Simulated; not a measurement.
Take WSe₂ in the 2H-MoS2 type structure (space group P6_3/mmc, No. 194; a = 3.231 Å, c = 12.411 Å; layered, stacked along the Cartesian z axis) as the base.

Modification: the layers are restacked (one layer a cell, next layer not shifted, start P-6m2; a/√3 is a third of the long diagonal of a hexagonal layer's cell, and shifts in brackets are in units of the in-plane vectors) and relaxed.

Levels (PAW): PBEsol-D3(BJ) (420 eV, scalar-relativistic without spin-orbit coupling); r2SCAN (500 eV, scalar-relativistic without spin-orbit coupling).

The geometry is relaxed with PBEsol-D3(BJ).

| Property | Value |
|---|---|
| PBEsol-D3(BJ) gap character | indirect, A → K–Γ (47 % along) |
| PBEsol-D3(BJ) band gap | 1.13 eV |
| PBEsol-D3(BJ) smallest direct gap | 1.77 eV |

Question: What does r2SCAN give at this geometry for the gap character, band gap, smallest direct gap and hole mass?

Answer: The gap character (in this cell's own zone, which can be folded) is still indirect, A → K–Γ (47 % along); the band gap rises by 0.16 eV to 1.29 eV; the smallest direct gap rises by 0.14 eV to 1.91 eV; the hole mass amounts to 0.65 mₑ along k, 1.5 mₑ across (at A).

Single points use the geometry relaxed with PBEsol-D3(BJ). With W present, leaving out spin-orbit coupling can change the band edges. Masses are band curvatures over ±0.01 Å⁻¹ around the edge. Along k means along the line from Γ to the band edge. Whether these cells are dynamically stable was not tested. k-point labels follow each cell's own Brillouin zone.
